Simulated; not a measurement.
Consider TiS2 in the CdI2 type structure (space group P-3m1, No. 164; a = 3.410 Å, c = 5.741 Å; layered, stacked along the Cartesian z axis).

Levels (PAW): r2SCAN+rVV10 (500 eV, no spin-orbit coupling); HSE06 (420 eV, spin-orbit coupling left out).

Its gap is 0.13 eV with r2SCAN+rVV10 and 0.61 eV with HSE06.

The change: an isotropic linear strain of +1.86 %, atoms relaxed at fixed cell.

With r2SCAN+rVV10 the gap becomes 0.36 eV.

Task: If the HSE06 correction stayed the same, what would the HSE06 gap be, and what does the HSE06 run give?

Result: A rigid correction of +0.48 eV gives 0.84 eV. The HSE06 run gives 0.88 eV, so the correction itself changes by +0.04 eV.

Single points use the geometry relaxed with r2SCAN+rVV10. HSE06 was sampled on its mesh, a few special points and the semilocal edge points, so its gap is an upper bound. Stability against distortions was not tested. The final runs are not spin-polarised. The zero or small gap of TiS2 can change with the level of theory.
